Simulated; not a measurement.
Consider a 32-atom cell of (Mg,Zn)O started in the rock salt structure, site fractions Mg 0.125, Zn 0.875, short-range order -0.05 in the first shell of the mixed sites (0 is random, a negative value favours unlike neighbours), space group Fmmm at the end, an ordered arrangement that its symmetry holds. Its start:

```xyz
32
Lattice="-4.3202 4.3202 4.3202 4.3202 -4.3203 4.3203 4.3202 4.3203 -4.3203" Properties=species:S:1:pos:R:3 pbc="T T T"
Zn     4.3202     2.1641    -2.1641
Zn     4.3202    -0.0039     0.0039
Mg     4.3202    -2.1618     2.1618
Zn     2.1601     4.3164    -2.1640
Mg     0.0000     0.0016    -0.0016
Zn     2.1505     2.1557    -0.0044
Zn     2.1601    -0.0039     2.1562
Zn     4.3202     2.1665     2.1642
Zn     2.1698    -2.1646     4.3158
Zn     0.0000     4.3138    -0.0041
Zn     0.0000     2.1560     2.1537
Zn     2.1698     4.3246     2.1645
Zn     0.0000     0.0041     4.3267
Zn     2.1601     2.1640     4.3241
Zn    -2.1698     4.3246     2.1645
Zn    -2.1601     2.1640     4.3241
O      2.1601    -0.0001     4.3203
O     -2.1601     2.1601     2.1600
O      2.1601     4.3202     0.0000
O      0.0000     2.1596     4.3488
O      2.1601     2.1601     2.1600
O      0.0000     0.0277     6.5080
O      0.0000     6.5089    -0.0005
O      2.1311    -0.0002     0.0002
O      0.0000     4.3196     2.1594
O      2.1892    -2.1599     2.1599
O      6.5094    -0.0002     0.0002
O      0.0000     2.1324    -0.0277
O      2.1311     2.1603    -2.1603
O      0.0000     0.0004     2.1315
O      4.3202     2.1608     0.0006
O      4.3202    -0.0286     2.1606
```

The mixing enthalpy is taken against the end members in the rock salt type (which need not be the stable form of ZnO), relaxed in the same cell and mesh.

The numbers are results of PBE (plane waves to 420 eV, PAW), not measurements. Scalar-relativistic, without spin–orbit coupling; PBE gaps are too small against experiment. Its k-point mesh 3×3×3, Fermi–Dirac width 0.01 eV.

Q: Predict the alloy's volume, bond lengths, mixing enthalpy and gap.

A: 
- volume per atom: 10.08 Å³
- O–Zn bonds: 2.164 Å on average, from 2.158 to 2.183 (84)
- Mg–O bonds: 2.139 Å on average, from 2.137 to 2.140 (12)
- mixing enthalpy per site of the mixed sublattice: -4 meV
- departure of the mean lattice parameter from Vegard's line: under 0.15 %, inside the noise of the relaxations
- PBE gap over the mesh and listed points off it: 0.99 eV
